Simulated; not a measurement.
We look at the energy of configuration A over configuration B. The value is E(A) − E(B).

Cell A: a cell of 64 sites of AlN (wurtzite, P6₃mc) with composition Mg4Al24Si4N32, with 4 Mg and 4 Si on the same Al sites as in cell B, but with the polar axis of the wurtzite reversed (each N sits on the other side of its Al along c), and no site empty; spin state with PBE: run without spin, k-point mesh 4×2×2.
```xyz
64
Lattice="6.2604 0.0000 0.0000 0.0000 10.8434 0.0000 0.0000 0.0000 10.0361" Properties=species:S:1:pos:R:3 pbc="T T T"
Al     1.5727     0.9084     2.4696
Al     3.1104     1.8158     5.0229
N      1.5694     0.9132     5.6072
N      3.1298     1.9169     3.0831
Al    -0.0010     3.5738     2.4952
Al     1.6107     4.5272     5.0196
N     -0.0011     3.6563     5.5843
N      1.6680     4.4232     3.0843
Al     1.5552     0.9117     7.5530
Al     3.1335     1.7931    10.0260
N      1.5724     0.9363     0.5878
N      3.1419     1.8070     8.1200
Al     0.0080     3.6273     7.5533
Al     1.5651     4.5218    10.0567
N     -0.0074     3.5949     0.6188
N      1.5726     4.3735     8.1857
Al     1.5474     6.3090     2.5142
Si     3.1471     7.2543     4.9668
N      1.7025     6.3956     5.4304
N      3.1505     7.3633     3.1503
Mg     0.0123     8.9693     2.5200
Al     1.5767     9.9669     5.0083
N     -0.0956     9.1423     5.4971
N      1.7340     9.9800     3.1230
Mg     1.6123     6.3100     7.5587
Al     3.1497     7.1705    10.0891
N      1.6407     6.2555     0.6777
N      3.2131     7.1774     8.2725
Al    -0.0403     9.0863     7.5835
Al     1.5256     9.9505    10.0169
N      0.0020     9.1439     0.5505
N      1.4934    10.0104     8.1210
Al     4.6899     0.9247     2.4892
Al     6.2655     1.8049     5.0303
N      4.6635     0.7923     5.5573
N      6.2622     1.7729     3.1254
Si     3.1340     3.5979     2.4821
Al     4.6585     4.5146     5.0294
N      3.1385     3.5933     5.6380
N      4.5935     4.4310     3.0979
Al     4.6894     0.8896     7.5569
Al     6.2534     1.8044    10.0070
N      4.6844     0.9284     0.6175
N      6.2358     1.8266     8.0826
Al     3.1307     3.6078     7.5634
Al     4.7015     4.5363    10.0538
N      3.1408     3.5752     0.7113
N      4.6995     4.5051     8.1291
Al     4.7215     6.3058     2.5029
Al     6.2528     7.2292     5.0991
N      4.5639     6.3590     5.5395
N      6.2540     7.0419     3.2185
Si     3.1219     9.0973     2.5237
Si     4.6641     9.9302     4.9790
N      3.2094     8.9806     5.4688
N      4.5378     9.9815     3.1981
Al     4.6538     6.3559     7.5690
Mg     6.2619     7.2386     9.9461
N      4.6411     6.2480     0.6853
N      6.1886     7.2828     7.8390
Mg     3.1362     9.0063     7.5855
Al     4.7355     9.9506    10.0297
N      3.1419     9.0582     0.7572
N      4.7365    10.0314     8.1634
```

Cell B: a supercell of 64 sites of AlN (wurtzite, P6₃mc) with Si on an Al site (4 N at 1.68–1.94 Å); Mg on an Al site (4 N at 1.99–2.06 Å); Mg on an Al site (4 N at 2.03–2.06 Å); Si on an Al site (4 N at 1.77–1.79 Å) and more; the closest two of these centres are 3.0 Å apart, the farthest 7.4 Å; spin state with PBE: run without spin, k-point mesh 4×2×2.
```yaml
crystal:
  lattice:
    - [6.26042, 0.00000, 0.00000]
    - [0.00000, 10.84337, 0.00000]
    - [0.00000, 0.00000, 10.03608]
  atoms:
    - { symbol: Al, position: [0.25228, 0.08370, 0.25022] }
    - { symbol: Al, position: [0.49799, 0.16406, 0.50225] }
    - { symbol: N, position: [0.24998, 0.08474, 0.43902] }
    - { symbol: N, position: [0.50185, 0.17676, 0.19509] }
    - { symbol: Al, position: [0.99908, 0.33101, 0.24847] }
    - { symbol: Al, position: [0.25077, 0.41641, 0.50064] }
    - { symbol: N, position: [0.99771, 0.33428, 0.43732] }
    - { symbol: N, position: [0.26693, 0.40854, 0.19778] }
    - { symbol: Al, position: [0.24824, 0.08360, 0.75082] }
    - { symbol: Al, position: [0.50038, 0.16765, 0.99786] }
    - { symbol: N, position: [0.25218, 0.08554, 0.94330] }
    - { symbol: N, position: [0.50070, 0.16618, 0.68925] }
    - { symbol: Al, position: [0.00181, 0.33346, 0.75090] }
    - { symbol: Al, position: [0.25555, 0.41660, 0.99860] }
    - { symbol: N, position: [0.99988, 0.33348, 0.94495] }
    - { symbol: N, position: [0.25075, 0.40342, 0.68377] }
    - { symbol: Al, position: [0.25303, 0.58427, 0.24525] }
    - { symbol: Si, position: [0.50486, 0.66270, 0.50162] }
    - { symbol: N, position: [0.26559, 0.58941, 0.44139] }
    - { symbol: N, position: [0.50389, 0.67835, 0.19737] }
    - { symbol: Mg, position: [0.99927, 0.82946, 0.24472] }
    - { symbol: Al, position: [0.24245, 0.91977, 0.50346] }
    - { symbol: N, position: [0.98640, 0.83959, 0.44942] }
    - { symbol: N, position: [0.27718, 0.91857, 0.19463] }
    - { symbol: Mg, position: [0.25109, 0.58205, 0.75231] }
    - { symbol: Al, position: [0.50069, 0.66667, 0.99800] }
    - { symbol: N, position: [0.26602, 0.57719, 0.95474] }
    - { symbol: N, position: [0.51272, 0.66208, 0.66893] }
    - { symbol: Al, position: [0.99859, 0.83653, 0.74887] }
    - { symbol: Al, position: [0.25400, 0.91649, 0.99791] }
    - { symbol: N, position: [0.99810, 0.84799, 0.93910] }
    - { symbol: N, position: [0.23725, 0.92401, 0.68615] }
    - { symbol: Al, position: [0.74835, 0.08223, 0.24947] }
    - { symbol: Al, position: [0.00165, 0.16708, 0.50348] }
    - { symbol: N, position: [0.74839, 0.07403, 0.44165] }
    - { symbol: N, position: [0.99891, 0.16350, 0.19126] }
    - { symbol: Si, position: [0.50122, 0.33189, 0.25132] }
    - { symbol: Al, position: [0.75001, 0.41641, 0.50180] }
    - { symbol: N, position: [0.50319, 0.33077, 0.42994] }
    - { symbol: N, position: [0.73262, 0.41093, 0.19354] }
    - { symbol: Al, position: [0.74959, 0.08444, 0.74933] }
    - { symbol: Al, position: [0.99915, 0.16574, 0.99821] }
    - { symbol: N, position: [0.74712, 0.08466, 0.94080] }
    - { symbol: N, position: [0.99753, 0.16801, 0.69190] }
    - { symbol: Al, position: [0.49897, 0.33249, 0.74973] }
    - { symbol: Al, position: [0.74450, 0.41787, 0.99451] }
    - { symbol: N, position: [0.50020, 0.32969, 0.93950] }
    - { symbol: N, position: [0.75058, 0.41392, 0.68877] }
    - { symbol: Al, position: [0.74887, 0.58344, 0.25014] }
    - { symbol: Al, position: [0.99690, 0.67079, 0.50267] }
    - { symbol: N, position: [0.73681, 0.58457, 0.44082] }
    - { symbol: N, position: [0.99873, 0.65045, 0.20287] }
    - { symbol: Si, position: [0.50388, 0.83658, 0.24530] }
    - { symbol: Si, position: [0.75805, 0.91729, 0.50371] }
    - { symbol: N, position: [0.51318, 0.83027, 0.43534] }
    - { symbol: N, position: [0.72547, 0.91973, 0.19124] }
    - { symbol: Al, position: [0.74868, 0.58432, 0.74764] }
    - { symbol: Mg, position: [0.99886, 0.66641, 0.99811] }
    - { symbol: N, position: [0.73395, 0.57799, 0.93478] }
    - { symbol: N, position: [0.98648, 0.67269, 0.68790] }
    - { symbol: Mg, position: [0.49816, 0.83229, 0.74739] }
    - { symbol: Al, position: [0.74496, 0.91694, 0.99855] }
    - { symbol: N, position: [0.50038, 0.83266, 0.94883] }
    - { symbol: N, position: [0.75744, 0.92535, 0.67537] }
```

Computed with an electronic-structure code (plane waves, PAW), the program's default PAW set, cutoff 420 eV, 500 eV for r2SCAN. The structures are at rest with PBE, within the held lattices; other levels are single points on them. HSE06 runs on coarser k-point meshes, mended by the PBE difference between the two meshes. Neutral cells; Fermi-Dirac smearing of at most 0.05 eV in the solids, energies taken to zero width. The lattices are those relaxed with PBE, so at other levels the solids can be strained, which adds to the spread. Larger cells are relaxed from a start prepared with the learned potential CHGNet, on a coarser mesh till forces fall under 0.03 eV/Å, which some starts already meet. A dispersion term (D3(BJ), or D4 for r2SCAN) was computed beside these levels and is taken off wherever the name lacks it. The PAW files were made for PBE and serve at the other functionals too. Space groups of crystals are read within 0.01 Å. Static lattices, no vibrational contributions. The structures are the rest points that the relaxations reached, not proven lowest. No correction for cell size.

Give the value at the level HSE06.

0.36 eV for A less B, so B lies lower.

What do the other levels give, and how wide is the spread?


```tsv
Method	value (eV)	less HSE06
PBE	0.36	0.00
r2SCAN	0.38	0.02
```

The levels shown span only 0.02 eV, too little to tell them apart.

The program is a quantum-chemistry and plane-wave code.
